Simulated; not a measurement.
## BN, response to strain

Start from BN in the zinc blende structure (space group F-43m, No. 216).

```
BN
1.0
    0.00000     1.80486     1.80486
    1.80486     0.00000     1.80486
    1.80486     1.80486     0.00000
B N
1 1
Cartesian
  0.00000   0.00000   0.00000
  0.90243   0.90243   0.90243
```

Cartesian axes are those of the cell as printed.

Strains are applied to the cell and any free atomic positions relax.

All numbers come from r2SCAN, no SOC.

| uniaxial strain ε_zz (%) | band gap (eV) |
|---|---|
| 0 | 5.00 |
| 0.5 | 4.95 |
| 1 | 4.90 |
| 1.5 | ? |
| 2 | 4.80 |
| 2.5 | 4.75 |
| 3 | 4.70 |

Question: Fit E_g = E₀ + Dε (ε in %) to the rows shown and predict the withheld row.

Answer: Least squares on the printed values gives E₀ = 5.00 eV, D = -100 meV per % of strain (largest residual 0.00 eV); this predicts 4.85 eV, and the run gives 4.85 eV, in agreement.

Whether these cells are dynamically stable was not tested.
